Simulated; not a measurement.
# How the bulk modulus of RuSi (Pm-3m, No. 221, 2 atoms in the cell; start mp-381; a measured phase of this formula has another space group) moves with the method

No measured value is used here.

```tsv
level (code)	value (GPa)	cell (Å³/atom)
LDA	___	12.12
PBEsol	278	12.33
r²SCAN	279	12.38
```

Task: Some entries are withheld; supply them.

Result: 
- LDA, value (GPa): 289

LDA, PBEsol, r²SCAN: the bulk modulus is −V dP/dV from two relaxed cells at ±2 % in volume. LDA, PBEsol, r²SCAN: the relaxation could not lower the start's symmetry, so the cell can be a saddle point above a distorted one. Each level is taken at its own relaxed cell. Cutoffs differ between the levels. The program's density-functional and Hartree–Fock values are scalar-relativistic unless marked +SOC, with PAW data made under PBE.

A start named mp-… is a Materials Project structure, which need not be a measured phase.
